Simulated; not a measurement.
InHO2, response to strain

Base system: InHO$_{2}$ (space group Pmn2_1, No. 31).

```
CELL_PARAMETERS angstrom
      3.29180     0.00000     0.00000
      0.00000     4.56342     0.00000
      0.00000     0.00000     5.29418
ATOMIC_POSITIONS crystal
  In 0.00000 0.73217 0.99958
  In 0.50000 0.26783 0.49958
  H  0.00000 0.79056 0.48331
  H  0.50000 0.20944 0.98331
  O  0.00000 0.52650 0.63432
  O  0.50000 0.47350 0.13432
  O  0.00000 0.97963 0.36479
  O  0.50000 0.02037 0.86479
```

Cartesian axes are those of the cell as printed.

Strains are applied to the cell and any free atomic positions relax; under biaxial strain the out-of-plane vector relaxes too.

Levels (PAW): PBEsol (420 eV, no spin-orbit coupling); r2SCAN (500 eV, spin-orbit coupling left out); HSE06 (420 eV, no spin-orbit coupling).

Band gaps by level, all at the geometries relaxed with PBEsol:

| case | PBEsol | r2SCAN | HSE06 |
|---|---|---|---|
| base | 1.99 eV | 2.64 eV | 3.62 eV |
| biaxial strain −4.98 %, plane normal [001], relaxed out of plane | 2.06 eV | … | … |
| isotropic strain +0.47 % | 1.89 eV | 2.54 eV | 3.51 eV |
| isotropic strain +0.84 % | 1.82 eV | 2.46 eV | 3.43 eV |
| tensor shear ε_yz = +1.04 % | 1.96 eV | 2.63 eV | 3.61 eV |

Q: Complete the table.

A: 
- biaxial strain −4.98 %, plane normal [001], relaxed out of plane, r2SCAN: 2.73 eV
- biaxial strain −4.98 %, plane normal [001], relaxed out of plane, HSE06: 3.75 eV

Single points use the geometry relaxed with PBEsol. Stability against distortions was not tested.
